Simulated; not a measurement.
Run on K2S (Fm-3m, 3 atoms in the cell): dielectric-response calculation.

Method of the run: LDA (PW92), default PAW files made with PBE (plane waves).

```
CELL_PARAMETERS angstrom
      0.00000     3.68648     3.68648
      3.68648     0.00000     3.68648
      3.68648     3.68648     0.00000
ATOMIC_POSITIONS crystal
  K  0.25000 0.25000 0.25000
  K  0.75000 0.75000 0.75000
  S  0.00000 0.00000 0.00000
```

Reference input (self-consistent single point, DFT, LDA (PW92), plane waves, default PAW files made with PBE): basis.ecutwfc = 30.9 Ry; kpoints.mp_grid.grid = 6 6 6; hamiltonian.xc = lda; hamiltonian.pseudopotentials = {kind: paw} (the program's default PAW files); scf.occupations.method = fermi_dirac; scf.occupations.width = 0.0015 Ry. This run's input differs from it in these lines:

Input:
```diff
@@ -15,2 +15,3 @@
     grid: [6, 6, 6]
+    shift: [0.5, 0.5, 0.5]
 hamiltonian:
@@ -21,8 +22,4 @@
   occupations:
-    method: fermi_dirac
-    width: 0.0015 Ry
-output:
-  forces: true
-  eigenvalues: true
-  stress: true
+    method: fixed
+dielectric: {}
```

Output, abridged:

```
SCF iter   1: F=—  HF=-3865.418084 eV  |F-HF|=—  |Δ(HF+E_count)|=         —  Δρ=5.33e-3  dr2=2.98e-2  ethr=1.77e-3  ⟨swp⟩=4.9  Hψ=4633  notcnv=0  defer=110
all-band conjugate gradients solve this SCF's bands
preconditioner: auto → none
SCF iter   2: F=—  HF=-3865.408960 eV  |F-HF|=—  |Δ(HF+E_count)|=   9.12e-3  Δρ=2.66e-3  dr2=4.02e-3  ethr=1.24e-4  ⟨swp⟩=2.3  Hψ=1970  notcnv=0  defer=124
SCF iter   3: F=—  HF=-3865.407791 eV  |F-HF|=—  |Δ(HF+E_count)|=   1.17e-3  Δρ=1.21e-3  dr2=1.04e-3  ethr=1.68e-5  ⟨swp⟩=2.0  Hψ=1388  notcnv=0  defer=124
   [... lines left out ...]
SCF iter   5: F=—  HF=-3865.407487 eV  |F-HF|=—  |Δ(HF+E_count)|=   3.27e-6  Δρ=1.80e-5  dr2=1.73e-7  ethr=6.02e-8  ⟨swp⟩=2.0  Hψ=1260  notcnv=0  defer=8
SCF iter   6: F=—  HF=-3865.407486 eV  |F-HF|=—  |Δ(HF+E_count)|=   8.49e-7  Δρ=2.31e-6  dr2=5.69e-9  ethr=7.21e-10  ⟨swp⟩=2.3  Hψ=1713  notcnv=0
SCF iter   7: F=—  HF=-3865.407486 eV  |F-HF|=—  |Δ(HF+E_count)|=   1.22e-9  Δρ=3.33e-7  dr2=1.06e-10  ethr=2.37e-11  ⟨swp⟩=2.0  Hψ=1635  notcnv=0
SCF iter   8: F=-3865.407486 eV  HF=-3865.407486 eV  |F-HF|=4.55e-12  |Δ(HF+E_count)|=  2.55e-11  Δρ=1.05e-7  dr2=8.84e-12  ethr=1.00e-12  ⟨swp⟩=3.9  Hψ=3799  notcnv=0
SCF 1 converged in 8 iterations: F = -3865.407486 eV  dr2 = 8.84e-12
DFPT response loops at Γ: preconditioner auto → none (the input reference at scf.mixing.eps_inf says where Resta's filter doesn't serve); β = 0.50 …
── the response to a field inside a basis, on 6×6×6 k-points: an SCF that follows is theirs, and a resumed run solves both again ──
Crystal: 3 atoms, lattice volume = 100.199 Å³
Bands: 13, of which v1, the nominal top of the filled ones, is band 12 counted from 1 (11 counted from 0)
k-points: 28 of 216
Initial density: handed on by an earlier stage of this run
Initial wavefunctions: pseudopotential atomic-orbital guess (no wavefunctions were taken with the density)
Eigensolver: Dense (28 Hₖ)
   [... lines left out ...]
Free energy (F): -3865.407486 eV
Fermi energy:    2.387729 eV
   [... lines left out ...]
        3.221558    -0.000273    -0.000273
       -0.000273     3.221558    -0.000273
       -0.000273    -0.000273     3.221558
  solved inside a basis spanned on kpoints, on 6×6×6 k-points, its susceptibility summed on 10×10×10: ε∞ is read to err by 7.0e-3, Z* by 1.0e-2 e (field_mesh …
```

The ground state converged in 8 iterations.

Summary of the result:
* **Free energy E − TS (on the zero of these files)**: -3865.4075 eV
* **Top of the valence band (on the code's own zero)**: 2.39 eV
* **Gap on the k-point mesh**: 2.30 eV
* **ε∞ at this k-point mesh, which may be far from converged in small-gap cells (xx, yy, zz)**: 3.22, 3.22, 3.22
* **Born charges at this mesh (mean of the diagonal, e)**: K 0.96, K 0.96, S -1.92

The starting cell has typed, rounded lattice constants, without a prior relaxation at this level. Its lattice was rescaled by up to half a per cent. The shifted mesh does not hold Γ, so a gap read on it misses any band edge there.

The mesh has a lower symmetry than the crystal, so small forces and shears that the space group forbids can appear.

In ε∞ as solved, this shows only as off-diagonal elements of about 0.0003, which averaging over the crystal's operations removes.

Cost on one core of a shared machine: roughly 50 s.
